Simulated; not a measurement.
Consider BaTe in the rock salt structure (space group Fm-3m, No. 225).

```
BaTe
1.0
    0.00000     3.47069     3.47069
    3.47069     0.00000     3.47069
    3.47069     3.47069     0.00000
Ba Te
1 1
Direct
  0.00000   0.00000   0.00000
  0.50000   0.50000   0.50000
```

Cartesian axes are those of the cell as printed.

The values are results of PBEsol (plane waves to 420 eV, PAW, spin-orbit coupling left out), not measurements.

Base values:

- Valence-band top at Γ = 0.00, 0.00, 0.00 eV

Perturbation: biaxial strain +0.42 %, plane normal [111], relaxed out of plane (Cartesian); in-plane vectors clamped, the third vector and the atoms free.

Question: How does this affect the hole mass?

Answer: The hole mass amounts to 0.22 mₑ out of plane, 0.54 mₑ in plane (at Γ).

Question: Predict the new out-of-plane strain.

Answer: The out-of-plane strain is -0.44 %.

Question: What does the calculation give for the in-plane stress after the change?

Answer: The mean in-plane stress (compression positive) amounts to -0.2 GPa.

Question: What does the calculation give for the valence-band top at Γ after the change?

Answer: The valence-band top at Γ (three highest levels, from the VBM) goes from 0.00, 0.00, 0.00 eV to 0.00, -0.03, -0.03 eV.

Spin-orbit coupling, missing from the scalar runs, can matter with Te. The levels and masses belong to the bands next to the band gap. Masses are band curvatures over ±0.01 Å⁻¹ around the edge. No phonon test of stability was made.

The program is an electronic-structure code.
